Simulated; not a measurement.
The reference is TlBr in the CsCl type structure (space group Pm-3m, No. 221).

```yaml
crystal:
  lattice:
    - [3.83953, 0.00000, 0.00000]
    - [0.00000, 3.83953, 0.00000]
    - [0.00000, 0.00000, 3.83953]
  atoms:
    - { symbol: Tl, position: [0.00000, 0.00000, 0.00000] }
    - { symbol: Br, position: [0.50000, 0.50000, 0.50000] }
```

Cartesian axes are those of the cell as printed.

All numbers come from LDA, PAW, 420 eV (scalar-relativistic without spin-orbit coupling).

Modification: the cell is stretched by 3.00 % along z with no lateral relaxation, atoms relaxed at fixed cell.

**Question.** Predict the stress tensor and what it implies for the stiffness.

**Answer.** Stress of the strained cell less that of the base (GPa, compression positive):
```
  -0.68    0.00    0.00
   0.00   -0.68    0.00
   0.00    0.00   -1.41
```

Then −Δσ_ii/ε with ε = 0.0300 gives secant stiffness values (nonlinear terms included at this strain): C33 ≈ 47 GPa, C13 ≈ 23 GPa and C23 ≈ 23 GPa.

No phonon test of stability was made.
